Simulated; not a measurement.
(MgSe)6/(LiBr)6 rock salt (001) superlattice on MgSe, space group P4/nmm.

The geometry comes from a PBE relaxation.

```
CELL_PARAMETERS angstrom
      3.89453     0.00000     0.00000
      0.00000     3.89453     0.00000
      0.00000     0.00000    33.16060
ATOMIC_POSITIONS crystal
  Mg 0.00000 0.00000 0.00257
  Se 0.50000 0.50000 0.00013
  Mg 0.50000 0.50000 0.08286
  Se 0.00000 0.00000 0.08418
  Mg 0.00000 0.00000 0.16732
  Se 0.50000 0.50000 0.16656
  Mg 0.50000 0.50000 0.24935
  Se 0.00000 0.00000 0.25011
  Mg 0.00000 0.00000 0.33381
  Se 0.50000 0.50000 0.33248
  Mg 0.50000 0.50000 0.41410
  Se 0.00000 0.00000 0.41653
  Li 0.00000 0.00000 0.49698
  Br 0.50000 0.50000 0.50018
  Li 0.50000 0.50000 0.58497
  Br 0.00000 0.00000 0.58344
  Li 0.00000 0.00000 0.66617
  Br 0.50000 0.50000 0.66690
  Li 0.50000 0.50000 0.75050
  Br 0.00000 0.00000 0.74977
  Li 0.00000 0.00000 0.83170
  Br 0.50000 0.50000 0.83323
  Li 0.50000 0.50000 0.91969
  Br 0.00000 0.00000 0.91648
```

Calculation: PBE with spin-orbit coupling (plane waves to 420 eV, PAW). PBE gaps are too small against experiment. Its k-point mesh 6×6×1, Fermi–Dirac width 0.01 eV.

Question: List the levels next to the gap at Γ of this cell's own (folded) zone, from the top of the valence band (the table ends after a fixed count of bands, which can cut a degenerate set).

Answer: 
```
band  E − E_v (eV)
----  ------------
v8          -0.494
v7          -0.494
v6          -0.282
v5          -0.282
v4          -0.122
v3          -0.122
v2           0.000
v1           0.000
c1           1.922
c2           1.922
c3           2.319
c4           2.319
c5           2.677
c6           2.677
c7           2.898
c8           2.898
```
